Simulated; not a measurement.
Unnamed-code run on Sn (P-1, 2 atoms in the cell): self-consistent single point.

Level of theory: PBE, PAW files (plane waves; the unnamed code).

The change in words: atoms moved at random. Reference geometry:
```yaml
crystal:
  lattice:
    - [-2.91500, 2.91500, 1.59000]
    - [2.91500, -2.91500, 1.59000]
    - [2.91500, 2.91500, -1.59000]
  atoms:
    - { symbol: Sn, position: [0.25000, 0.75000, 0.50000] }
    - { symbol: Sn, position: [0.00000, 0.00000, 0.00000] }
```

Reference input (self-consistent single point, DFT, PBE, plane waves, PAW files): kpoints.mp_grid.grid = 8 8 8; hamiltonian.xc = pbe; hamiltonian.pseudopotentials = {kind: paw} (an earlier, softer set of the program's PAW files); scf.occupations.method = gaussian; scf.occupations.width = 0.1 eV. This run's input differs from it in these lines:

Unnamed-code input:
```diff
@@ -7,4 +7,4 @@
   atoms:
-    - { symbol: Sn, position: [0.25000000, 0.75000000, 0.50000000] }
-    - { symbol: Sn, position: [0.00000000, 0.00000000, 0.00000000] }
+    - { symbol: Sn, position: [0.25588000, 0.74685600, 0.50216900] }
+    - { symbol: Sn, position: [-0.00588000, 0.00314400, -0.00216900] }
 kpoints:
```

Output, abridged:

```
SCF iter   1: F=—  HF=-12048.459896 eV  |F-HF|=—  |Δ(HF+E_count)|=         —  Δρ=1.41e-2  dr2=9.59e-2  ethr=3.10e-3  ⟨swp⟩=6.0  Hψ=24488  notcnv=0
all-band conjugate gradients solve this SCF's bands
preconditioner: auto → Kerker (q_TF=auto, 2.445 Å⁻¹)
SCF iter   2: F=—  HF=-12048.450015 eV  |F-HF|=—  |Δ(HF+E_count)|=   9.88e-3  Δρ=9.27e-3  dr2=3.91e-2  ethr=3.43e-4  ⟨swp⟩=1.2  Hψ=6872  notcnv=0  defer=3
   [... lines left out ...]
SCF iter   4: F=—  HF=-12048.450225 eV  |F-HF|=—  |Δ(HF+E_count)|=   1.92e-4  Δρ=2.05e-4  dr2=1.68e-5  ethr=2.19e-6  ⟨swp⟩=2.0  Hψ=6757  notcnv=0  defer=3
SCF iter   5: F=—  HF=-12048.450240 eV  |F-HF|=—  |Δ(HF+E_count)|=   1.53e-5  Δρ=9.17e-5  dr2=5.14e-6  ethr=6.00e-8  ⟨swp⟩=2.0  Hψ=8304  notcnv=0  defer=9
SCF iter   6: F=—  HF=-12048.450238 eV  |F-HF|=—  |Δ(HF+E_count)|=   2.87e-6  Δρ=2.07e-5  dr2=4.11e-7  ethr=1.84e-8  ⟨swp⟩=2.0  Hψ=8221  notcnv=0  defer=9
SCF iter   7: F=-12048.450238 eV  HF=-12048.450238 eV  |F-HF|=1.68e-9  |Δ(HF+E_count)|=   3.56e-8  Δρ=4.62e-6  dr2=1.40e-8  ethr=3.57e-10  ⟨swp⟩=6.6  Hψ=22246  notcnv=0
SCF 1 converged in 7 iterations: F = -12048.450238 eV  dr2 = 1.40e-8
Free energy (F): -12048.450238 eV
Internal energy: -12048.444122 eV  (E = F + TS)
E sigma→0 (E₀):  -12048.447180 eV
Entropy (-TS):   -0.006116 eV (-3.058 meV/atom)
Fermi energy:    10.848445 eV
--- Forces (eV/Å), atoms counted from 1 ---
  atom   1  Sn     0.15615215    -0.25703736    -0.01002472
  atom   2  Sn    -0.15615215     0.25703736     0.01002472
--- Stress (GPa, compression-positive) ---
        2.210076       0.009451       0.304102
        0.009451       2.517818       0.468072
        0.304102       0.468072       3.788372
  P = ⅓ Tr σ = 2.8388 GPa (28.388 kbar)
  The stress holds the Pulay correction. Without it, at fixed plane waves, as pw.x and ABINIT print it: P = 2.8283 GPa
```

The run converged in 7 iterations. Against the reference run the free energy rises by 5.8 meV/atom, the pressure goes from 2.71 to 2.84 GPa and the largest force goes from 0.000 to 0.301 eV/Å.

The starting cell has typed, rounded lattice constants, without a prior relaxation at this level. For this run, on top of that: atoms moved at random. The unnamed code's pressure includes its estimate of the finite-basis (Pulay) stress.
